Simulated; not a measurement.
Take GaN in the wurtzite structure (space group P6_3mc, No. 186) as the base.

```
GaN
1.0
    3.18330     0.00000     0.00000
   -1.59165     2.75682     0.00000
    0.00000     0.00000     5.18388
Ga N
2 2
Cartesian
  1.59165   0.91894   0.00512
  0.00000   1.83788   2.59706
  1.59165   0.91894   3.23584
  0.00000   1.83788   0.64390
```

All numbers come from Kohn–Sham DFT with the r2SCAN functional, run with PAW and 500 eV plane waves, no spin-orbit coupling, earlier PAW set.

One change was made to it. Results:

| quantity | base | after |
|---|---|---|
| c/a ratio | 1.628 | 1.649 |
| band gap | 2.35 eV | 1.74 eV |
| density | 6.11 g/cm³ | 4.13 g/cm³ |
| shortest interatomic distance | 1.946 Å | 2.358 Å |

Q: Which change produced these results?
A. N → C
B. Ga → Ge
C. N → P

A: C, N → P. For comparison, the band gap in the other runs: Ga → Ge gives zero; N → C gives zero.

No phonon test of stability was made. As relaxed here, GeN and GaC are hypothetical phases, not in the database extracts checked. For GaP in this form, whether it has been made was not checked. The final runs are not spin-polarised. GeN changed shape or symmetry markedly on relaxing and may have left the parent's structure type. This is not the structure that GaP has at room temperature and ambient pressure.
